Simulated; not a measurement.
The reference is Hf in the hcp (Mg type) structure (space group P6_3/mmc, No. 194; relaxed with 0.1 eV smearing).

```
CELL_PARAMETERS angstrom
      3.20400     0.00000     0.00000
     -1.60200     2.77474     0.00000
      0.00000     0.00000     5.07257
ATOMIC_POSITIONS crystal
  Hf 0.33333 0.66667 0.75000
  Hf 0.66667 0.33333 0.25000
```

Cartesian axes are those of the cell as printed.

Calculations: Kohn–Sham DFT with the PBE functional, run with PAW and 420 eV plane waves, no spin-orbit coupling.

Base values:

The shortest interatomic distance comes out as 3.139 Å.

One thing is altered: compressive biaxial strain of 4.54 % in the plane normal to [001], as in epitaxy on a mismatched substrate; the out-of-plane cell vector and the atoms relax.

Task: Predict the new ratio −ε⊥/ε∥.

Result: The ratio −ε⊥/ε∥ amounts to 0.78.

Task: What happens to the shortest interatomic distance?

Result: The shortest interatomic distance decreases by 0.0807 Å (3.139 Å → 3.059 Å).

Whether these cells are dynamically stable was not tested. The final runs are not spin-polarised.
